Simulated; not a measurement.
Start of a relaxation of (Al,In)As alloy cell Al7InAs8 (zinc blende start), prepared with a machine-learned potential:

```
CELL_PARAMETERS angstrom
      0.00000     5.79021     5.79021
      5.79021     0.00000     5.79021
      5.79021     5.79021     0.00000
ATOMIC_POSITIONS crystal
  In 0.00000 0.00000 0.00000
  Al 0.99928 0.99928 0.50072
  Al 0.99928 0.50072 0.99928
  Al 0.99928 0.50072 0.50072
  Al 0.50072 0.99928 0.99928
  Al 0.50072 0.99928 0.50072
  Al 0.50072 0.50072 0.99928
  Al 0.50000 0.50000 0.50000
  As 0.13206 0.13206 0.13206
  As 0.13206 0.13206 0.60382
  As 0.13206 0.60382 0.13206
  As 0.12611 0.62463 0.62463
  As 0.60382 0.13206 0.13206
  As 0.62463 0.12611 0.62463
  As 0.62463 0.62463 0.12611
  As 0.62463 0.62463 0.62463
```

Computed with PBE (plane waves to 420 eV, PAW). No spin–orbit coupling. Its k-point mesh 4×4×4, Fermi–Dirac width 0.01 eV.

Held fixed: nothing of the cell; free forces relaxed under 0.03 eV/Å.

What does it relax into, and how much energy is released?

The energy falls by 0.025 eV, and the end has space group F-43m, which the start had and the run cannot lower.

```
CELL_PARAMETERS angstrom
      0.00000     5.78322     5.78322
      5.78322     0.00000     5.78322
      5.78322     5.78322     0.00000
ATOMIC_POSITIONS crystal
  In 0.00000 0.00000 0.00000
  Al 0.99972 0.99972 0.50028
  Al 0.99972 0.50028 0.99972
  Al 0.99972 0.50028 0.50028
  Al 0.50028 0.99972 0.99972
  Al 0.50028 0.99972 0.50028
  Al 0.50028 0.50028 0.99972
  Al 0.50000 0.50000 0.50000
  As 0.13056 0.13056 0.13056
  As 0.13056 0.13056 0.60832
  As 0.13056 0.60832 0.13056
  As 0.12498 0.62501 0.62501
  As 0.60832 0.13056 0.13056
  As 0.62501 0.12498 0.62501
  As 0.62501 0.62501 0.12498
  As 0.62501 0.62501 0.62501
```
